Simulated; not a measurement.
# InP in the wurtzite structure (space group P6_3mc, No. 186; a model cell, its experimental status unchecked)

InP is taken in the hexagonal space group P6₃mc (No. 186), the wurtzite structure, Pearson symbol hP4. Lattice parameters: a = 4.2070 Å, b = 4.2070 Å, c = 6.9033 Å, α = 90.00°, β = 90.00°, γ = 120.00°. In on 2b is surrounded by 4 P at 2.578–2.587 Å (tetrahedral). P on 2b is surrounded by 4 In at 2.578–2.587 Å (tetrahedral). (Neighbours: up to the widest gap in distance over summed covalent radii, below 1.35, at either atom; cation-cation and far metal-metal contacts left out.)

Computed with plane-wave PAW DFT at the PBE level (unnamed code 420 eV), no spin-orbit coupling, earlier PAW set. k-mesh 9×9×5 (Γ-centred); smearing 0.05 eV (Fermi–Dirac).

The volume per atom is 26.45 Å³ and the density is 4.58 g/cm³. The band gap comes out as 0.50 eV, direct at Γ, the electron mass is 0.042 mₑ along c, 0.045 mₑ across and the total energy comes out as -3177.033 eV/atom (σ→0; compares only within this code and set-up).

Masses are band curvatures over ±0.01 Å⁻¹ around the edge. Whether these cells are dynamically stable was not tested. This is not the structure that InP has at room temperature and ambient pressure.
